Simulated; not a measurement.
Start of a relaxation of (SiC)4/(AlN)4 wurtzite (10-10) superlattice on SiC -2.0% (SiC held in this type, which need not be the stable form):

```xyz
32
Lattice="3.0301 0.0000 0.0000 0.0000 4.9727 0.0000 0.0000 0.0000 21.8724" Properties=species:S:1:pos:R:3 pbc="T T T"
Si     0.0000     0.0000     0.0000
C      0.0000     1.8698     0.0000
Si     1.5151     2.4864     0.9051
C      1.5151     4.3561     0.9051
Si     1.5151     0.0000     2.7152
C      1.5151     1.8698     2.7152
Si     0.0000     2.4864     3.6202
C      0.0000     4.3561     3.6202
Si     0.0000     0.0000     5.4303
C      0.0000     1.8698     5.4303
Si     1.5151     2.4864     6.3354
C      1.5151     4.3561     6.3354
Si     1.5151     0.0000     8.1455
C      1.5151     1.8698     8.1455
Si     0.0000     2.4864     9.0505
C      0.0000     4.3561     9.0505
Al     0.0000     0.0000    10.8732
N      0.0000     1.8698    10.8732
Al     1.5151     2.4864    11.7909
N      1.5151     4.3561    11.7909
Al     1.5151     0.0000    13.6262
N      1.5151     1.8698    13.6262
Al     0.0000     2.4864    14.5438
N      0.0000     4.3561    14.5438
Al     0.0000     0.0000    16.3791
N      0.0000     1.8698    16.3791
Al     1.5151     2.4864    17.2967
N      1.5151     4.3561    17.2967
Al     1.5151     0.0000    19.1320
N      1.5151     1.8698    19.1320
Al     0.0000     2.4864    20.0497
N      0.0000     4.3561    20.0497
```

These are PBE (plane waves to 420 eV, PAW) values and carry that method's errors. Spin–orbit coupling is left out. Its k-point mesh 8×5×1, Fermi–Dirac width 0.01 eV.

Held fixed: cell quantities a, b, angles; free forces relaxed under 0.02 eV/Å.

### Question
What does it relax into, and how much energy is released?

### Answer
The energy falls by 0.395 eV, and the end has space group Pmc2_1, which the start had and the run cannot lower.

```xyz
32
Lattice="3.0301 0.0000 0.0000 0.0000 4.9727 0.0000 0.0000 0.0000 21.7700" Properties=species:S:1:pos:R:3 pbc="T T T"
Si     0.0000    -0.0266     0.0135
C      0.0000     1.8195     0.0465
Si     1.5150     2.4238     0.9270
C      1.5150     4.3053     0.8912
Si     1.5150    -0.0478     2.6930
C      1.5150     1.8273     2.7171
Si     0.0000     2.4347     3.6207
C      0.0000     4.3121     3.5998
Si     0.0000    -0.0517     5.3875
C      0.0000     1.8257     5.4084
Si     1.5150     2.4386     6.3152
C      1.5150     4.3137     6.2911
Si     1.5150    -0.0625     8.0812
C      1.5150     1.8189     8.1169
Si     0.0000     2.4598     8.9947
C      0.0000     4.3059     8.9616
Al     0.0000     0.0068    10.8026
N      0.0000     1.9289    10.7427
Al     1.5150     2.5304    11.7137
N      1.5150     4.4195    11.7788
Al     1.5150     0.0351    13.5633
N      1.5150     1.9343    13.5125
Al     0.0000     2.5243    14.4672
N      0.0000     4.4214    14.5132
Al     0.0000     0.0380    16.3110
N      0.0000     1.9350    16.2650
Al     1.5150     2.5215    17.2148
N      1.5150     4.4207    17.2657
Al     1.5150     0.0440    19.0645
N      1.5150     1.9331    18.9993
Al     0.0000     2.4931    19.9756
N      0.0000     4.4153    20.0355
```
